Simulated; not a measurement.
Terminations of the (100) face of zinc-blende InSb against the chemical potential of Sb. Δμ(Sb) runs from -0.25 eV (In-rich) to 0 (Sb-rich), a span set by the bulk's formation energy; reservoirs: tetragonal indium, rhombohedral Sb. Values are surface energies in J/m², without vibrational terms. Labels give the top and bottom planes; other terminations than these are not in the comparison. Both slabs are relaxed in unreconstructed 1×1 cells, which leave no room for the surface dimers and larger reconstructions of the real face, so the order here need not be that of the real surface.

Level of theory: PBE (plane waves to 420 eV, PAW).

| Δμ(Sb) (eV) | Sb / Sb (excess 1 Sb) | In / In (excess 1 In) |
|---|---|---|
| -0.25 | 1.06 | 0.77 |
| -0.20 | 1.04 | 0.79 |
| -0.15 | 1.02 | 0.81 |
| -0.10 | 1.00 | 0.83 |
| -0.05 | 0.99 | 0.85 |
| 0.00 | 0.97 | 0.86 |
